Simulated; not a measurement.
Take SiS2 (space group Ibam, No. 72; a = 5.803 Å, b = 9.892 Å, c = 5.546 Å; made of chains) as the base.

All numbers come from DFT with r2SCAN, PAW potentials and a 500 eV plane-wave cutoff, spin-orbit coupling left out.

For the base:

| Property | Value |
|---|---|
| Gap character | indirect, Σ₀–Γ (22 % along) → G₀–X (25 % along) |

Modification: 0.477 holes added to each primitive cell (6 atoms), a density of 3.0×10^21 cm⁻³, with a uniform compensating background at fixed cell with the atoms relaxed, and a 300 K Fermi–Dirac width.

**Question.** What does the calculation give for the Fermi level from band edge after the change?

**Answer.** The Fermi level relative to the doped band's edge (positive inside the band; to 0.05 eV) is +0.20 eV.

**Question.** Estimate the effect on the gap character.

**Answer.** The gap character is still indirect, Σ₀–Γ (22 % along) → G₀–X (25 % along).

Charged cell with a jellium background: band edges are those of the host's band count, energies are not comparable with the neutral cell, and many-body gap narrowing is missing. No phonon test of stability was made. No dispersion term is included, though the crystal is made of layers, chains or molecules, so its spacings can come out too wide.
